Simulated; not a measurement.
## Response to strain in V2O3

Take V2O3 in the corundum structure (space group R-3c, No. 167; a = 4.775 Å, c = 14.234 Å (hexagonal axes); ferromagnetic) as the base. Axes: x lies along a and z along c of the hexagonal cell.

Strains are applied to the cell and any free atomic positions relax; under biaxial strain the out-of-plane vector relaxes too.

Calculations: Kohn–Sham DFT with the PBEsol functional, run with PAW and 420 eV plane waves, without spin-orbit coupling, earlier PAW set.

Notes on the quantities. energy relative to the base: free energy F.

```tsv
case	shortest interatomic distance	largest site moment	energy relative to the base
base	1.948 Å	0.80 μB	0 meV/atom
biaxial strain −2.65 %, plane normal [001], relaxed out of plane	1.933 Å	0.75 μB	+14 meV/atom
biaxial strain −2.36 %, plane normal [001], relaxed out of plane	1.935 Å	0.76 μB	+11 meV/atom
biaxial strain +0.87 %, plane normal [001], relaxed out of plane	1.952 Å	0.81 μB	+1.4 meV/atom
biaxial strain +1.56 %, plane normal [001], relaxed out of plane	?	0.81 μB	?
isotropic strain −1.84 %	1.908 Å	0.74 μB	+24 meV/atom
uniaxial strain ε_zz = −4.10 %	1.914 Å	0.76 μB	+22 meV/atom
```

Problem. Fill in the withheld entries from the trend.

Solution. 
- biaxial strain +1.56 %, plane normal [001], relaxed out of plane, shortest interatomic distance: 1.956 Å
- biaxial strain +1.56 %, plane normal [001], relaxed out of plane, energy relative to the base: +4.4 meV/atom

The magnetic state is the one reached from the starting moments; the real material's order can differ, and small cells can't hold many antiferromagnetic ones. Without a gap, meshes like the base's 12×12×12 leave anisotropic stresses uncertain by several tenths of a GPa, and small strain energies with them. No phonon test of stability was made. No Hubbard U is applied, and correlation can decide whether such a compound is a metal. The base started in C2/c and relaxed to R-3c at this level.
